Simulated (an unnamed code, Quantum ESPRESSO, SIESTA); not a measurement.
Code comparison for Lu (P1, 4 atoms in the cell)

Self-consistent single point, at a second geometry (atoms moved at random). First geometry:

```yaml
crystal:
  lattice:
    - [3.42453, 0.00000, 0.00000]
    - [-1.71227, 2.96573, 0.00000]
    - [0.00000, 0.00000, 11.01846]
  atoms:
    - { symbol: Lu, position: [0.00000, 0.00000, 0.00000] }
    - { symbol: Lu, position: [0.00000, 0.00000, 0.50000] }
    - { symbol: Lu, position: [0.33333, 0.66667, 0.25000] }
    - { symbol: Lu, position: [0.66667, 0.33333, 0.75000] }
```

Second geometry:
```
Lu
1.0
    3.42453     0.00000     0.00000
   -1.71227     2.96573     0.00000
    0.00000     0.00000    11.01846
Lu
4
Direct
  0.98888   0.01040   0.99788
  0.99690   0.97757   0.49914
  0.33676   0.66397   0.25266
  0.67746   0.34807   0.75032
```

Shared settings, as the unnamed code writes them: kpoints.mp_grid.grid = 8 8 2; scf.occupations.method = gaussian; scf.occupations.width = 0.1 eV. Potentials and cutoffs stand in the table.

```tsv
code	model	ΔF from the first geometry (meV/atom)	pressure (GPa)	largest force (eV/Å)	cutoff
Quantum ESPRESSO	PBE, PSlibrary PAW (PBE) pseudopotentials	3.5	1.69	0.200	50 Ry
unnamed code	PBE, default PAW files	3.5	1.35	0.201	default
SIESTA	GGA PBE, numerical atomic orbitals DZP, PseudoDojo PBE standard norm-conserving potentials (rewritten from UPF to PSML)	2.5	2.24	0.148	grid 350 Ry
```

Size of the force on each atom (eV/Å): Sizes of forces hide their directions.

```tsv
code	Lu1	Lu2	Lu3	Lu4
Quantum ESPRESSO	0.186	0.157	0.200	0.126
unnamed code	0.188	0.159	0.201	0.128
SIESTA	0.134	0.128	0.148	0.103
```

On the unnamed code's run: spin-orbit coupling is off.

The spread over the programs that give each value: ΔF from the first geometry within 1.0 meV/atom; pressure within 0.89 GPa; largest force within 0.053 eV/Å.

SIESTA uses small atom-centred bases, whose incompleteness enters pressures, forces and empty levels differently from a plane-wave cutoff. The unnamed code's pressure is given at a fixed set of plane waves, as the other plane-wave codes print theirs; with its correction for the finite basis it is 1.39 GPa.

The starting cell was generated: these elements placed on a structure prototype, without a prior relaxation; it need not be a known phase or ordering of this composition. Its lattice was rescaled by a random factor within 2.5 % of one. For this run, on top of that: atoms moved at random.

Left out of this page: Elk (not drawn, or without a comparable value).

Keys are those of the unnamed code.
